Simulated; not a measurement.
How far PBE and PBEsol part for W3N4, pressure −1 GPa

Base system: W3N4 (space group Pm-3m, No. 221; a = 4.215 Å).

(Cell as relaxed with PBE.)

Levels (PAW): PBE (420 eV, no spin-orbit coupling); PBEsol (420 eV, scalar-relativistic without spin-orbit coupling).

Each level relaxes its own structure.

```json
[
 {"base": "volume per atom", "PBE": "10.70 Å³", "PBEsol": "10.43 Å³"},
 {"base": "lattice parameter a", "PBE": "4.215 Å", "PBEsol": "4.179 Å"},
 {"base": "band gap", "PBE": "zero", "PBEsol": "zero"}
]
```

It is then changed as follows: a negative pressure, −1 GPa.

```
quantity              PBE  PBEsol
---------------  --------  ------
volume per atom  10.73 Å³     ___
band gap             zero     ___
```

Problem. Given the PBE results, estimate those of PBEsol.

Solution. 
- volume per atom, PBEsol: 10.46 Å³
- band gap, PBEsol: zero

PBE's volume per atom lies 0.276 Å³ above PBEsol's (2.6 %); the two agree on the band gap. Neither level is exact; PBEsol is the comparison here, not a measurement.

Load acts through the strain it causes; cell and atoms are relaxed under it. No phonon test of stability was made. All final runs are without spin polarisation.
